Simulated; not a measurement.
Consider a (001) superlattice of 4 unit cells of SrHfO3 and 4 of LaScO3 (both in the cubic perovskite type), in-plane lattice that of SrHfO3; the first cation plane of LaScO3 is replaced by that of SrHfO3, so both interfaces are alike; the cell holds Sr5O24Hf4Sc4La3 (SrHfO3 and LaScO3 held in this type, which need not be the stable form; untilted and non-polar, as the cell's symmetry holds it, where a distortion can lie lower).

Method: PBE (plane waves to 420 eV, PAW). No spin–orbit coupling. Its k-point mesh 9×9×1, Fermi–Dirac width 0.05 eV.

Predict its period and gap.


| Property | Result |
|---|---|
| period | 32.98 Å |
| in-plane lattice vector | 4.150 Å |
| strain of bulk LaScO3 held on this lattice, in plane and along the normal | +1.96 %, then -0.87 % |
| PBE gap of the superlattice by band count | none or nearly none, so that it is metallic at this level |
| band offsets | not given, since the middle of a layer isn't like its bulk (the averaged potential bends, or planes rumple or pair) |
